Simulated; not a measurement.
A geometry from early in the relaxation of Au on monolayer 1H WS2, one in a 3x3 cell, started at the site 'bridge S-S (span 3.2 Å)'.

Host crystal: monolayer 1H WS2, with a band gap (PBE, scalar-relativistic without spin-orbit coupling).

```
CELL_PARAMETERS angstrom
      9.56220     0.00000     0.00000
     -4.78110     8.28111     0.00000
      0.00000     0.00000    22.50000
ATOMIC_POSITIONS crystal
  W  0.11111 0.22222 0.50000
  W  0.11111 0.55555 0.50000
  W  0.11111 0.88889 0.50000
  W  0.44444 0.22222 0.50000
  W  0.44444 0.55555 0.50000
  W  0.44444 0.88889 0.50000
  W  0.77778 0.22222 0.50000
  W  0.77778 0.55555 0.50000
  W  0.77778 0.88889 0.50000
  S  0.22222 0.11111 0.56983
  S  0.22222 0.44444 0.56983
  S  0.22222 0.77778 0.56983
  S  0.55556 0.11111 0.56983
  S  0.55556 0.44444 0.56983
  S  0.55556 0.77778 0.56983
  S  0.88889 0.11111 0.56983
  S  0.88889 0.44444 0.56983
  S  0.88889 0.77778 0.56983
  S  0.22222 0.11111 0.43017
  S  0.22222 0.44444 0.43017
  S  0.22222 0.77778 0.43017
  S  0.55556 0.11111 0.43017
  S  0.55556 0.44444 0.43017
  S  0.55556 0.77778 0.43017
  S  0.88889 0.11111 0.43017
  S  0.88889 0.44444 0.43017
  S  0.88889 0.77778 0.43017
  Au 0.05556 0.27778 0.65427
```

Model: 28-atom slab, 2x2x1 mesh, Fermi-Dirac 0.01 eV, dipole correction, one frame; held to the part of the start's symmetry that mesh and held atoms allow; spin-polarised, no spin-orbit, no U, no dispersion correction.

Q: Which of the free atoms feel forces over three tenths of the largest in PBE, and what are they? Held atoms (counted from 1): 5.

A: 

| atom | Fx (eV/Å) | Fy | Fz |
|---|---|---|---|
| Au28 | -0.08 | 0.05 | 0.85 |
